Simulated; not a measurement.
The starting structures come from a database of crystals and need not be the phases stable at ambient conditions.

```
MgO
1.0
    5.64058     0.00000     0.00000
    0.00000     5.64058     0.00000
    0.00000     0.00000     5.64058
Mg O
6 6
Direct
  0.75000   0.00000   0.50000
  0.25000   0.00000   0.50000
  0.50000   0.25000   0.00000
  0.50000   0.75000   0.00000
  0.00000   0.50000   0.75000
  0.00000   0.50000   0.25000
  0.75000   0.50000   0.00000
  0.25000   0.50000   0.00000
  0.00000   0.25000   0.50000
  0.00000   0.75000   0.50000
  0.50000   0.00000   0.75000
  0.50000   0.00000   0.25000
```

Space group of this cell: Pm-3n. The cell is taken as given; by r2SCAN its mean pressure is -3.3 GPa.

Calculation: r2SCAN (plane waves, PAW).

The current runs along the normal of the first two printed vectors; no spin-orbit coupling. Scaled by the factor s: all lengths (ions clamped). Meshes 6×6×6 and 6×6 across the current in all rows.

```json
[
 {"s": "0.98", "mean pressure (GPa)": "2.8", "slowest mid-gap decay constant κ (1/Å)": "?"},
 {"s": "1.00", "mean pressure (GPa)": "-3.3", "slowest mid-gap decay constant κ (1/Å)": "0.326"},
 {"s": "1.02", "mean pressure (GPa)": "-7.9", "slowest mid-gap decay constant κ (1/Å)": "0.316"}
]
```

Question: Take the slope of the slowest mid-gap decay constant κ against ln s from the two given rows, extrapolate to s = 0.98, and say what the run there gives.

Answer: Slope = (0.316 − 0.326) / ln 1.02 = -0.505 1/Å. The line gives 0.326 + (-0.505) × ln 0.98 = 0.336 1/Å. The run gives 0.336 1/Å, as the line does.
